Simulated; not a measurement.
## A computed series for SnTe: point defects

Base system: an 8-atom supercell of SnTe in the rock salt structure (space group Fm-3m, No. 225) at its relaxed geometry.

```
SnTe
1.0
   -6.28894     0.00000     0.00000
    0.00000     0.00000     6.28894
    0.00000     6.28894     0.00000
Te Sn
4 4
Direct
  0.00000   0.00000   0.00000
  0.50000   0.00000   0.50000
  0.50000   0.50000   0.00000
  0.00000   0.50000   0.50000
  0.50000   0.50000   0.50000
  0.00000   0.50000   0.00000
  0.00000   0.00000   0.50000
  0.50000   0.00000   0.00000
```

One neutral defect a cell, atoms relaxed at fixed cell.

The values are results of plane-wave PAW DFT at the PBEsol level (unnamed code 420 eV), without spin-orbit coupling, earlier PAW set, not measurements.

```csv
variant,largest displacement of a host atom from its site in the perfect cell,pressure
perfect supercell,–,0.0 GPa
Sn vacancy,0.82 Å,-1.4 GPa
O on a Te site,1.12 Å,-0.4 GPa
"C on a Te site, symmetric start",0.00 Å,-4.3 GPa
```

SnTe itself is non-magnetic. The cell with C on a Te site kept a moment of about 0.9 μB, and other magnetic states of it were not ruled out. In so small a cell the defect repeats every few ångströms: this is an ordered compound, not a dilute defect. The defect with a symmetric start (C on a Te site) kept the site's symmetry and may sit on a saddle. In this small cell that symmetry fixes every atom, so its 0.00 Å is forced and doesn't show that the host would stay unrelaxed around C. The others started slightly shaken. Starting moments died away, wholly or in part, for Sn vacancy and O on a Te site; another magnetic solution may exist.
